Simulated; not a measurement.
Consider Pd in the fcc (Cu type) structure (space group Fm-3m, No. 225; a = 3.945 Å; relaxed with 0.1 eV smearing). Axes: x, y, z lie along the cube axes.

All numbers come from an electronic-structure code, PBE, PAW, cutoff 420 eV, no spin-orbit coupling.

Strains are applied to the cell and any free atomic positions relax; under biaxial strain the out-of-plane vector relaxes too.

One change was made to it. Results:

The pressure (mean of the normal stresses, compression positive) goes from zero to 5.5 GPa; the energy rises by 9.0 meV/atom; the shortest interatomic distance shrinks by 4.1 pm to 274.9 pm.

Problem. Which change produced these results?
A. uniaxial strain ε_yy = −2.96 %
B. tensor shear ε_yz = +1.82 %
C. uniaxial strain ε_zz = −0.83 %
D. biaxial strain −1.34 %, plane normal [001], relaxed out of plane

Solution. A, uniaxial strain ε_yy = −2.96 %. For comparison, the energy relative to the base in the other runs: uniaxial strain ε_zz = −0.83 % gives +0.7 meV/atom; biaxial strain −1.34 %, plane normal [001], relaxed out of plane gives +2.5 meV/atom; tensor shear ε_yz = +1.82 % gives +4.6 meV/atom.

Stability against distortions was not tested. All final runs are without spin polarisation.
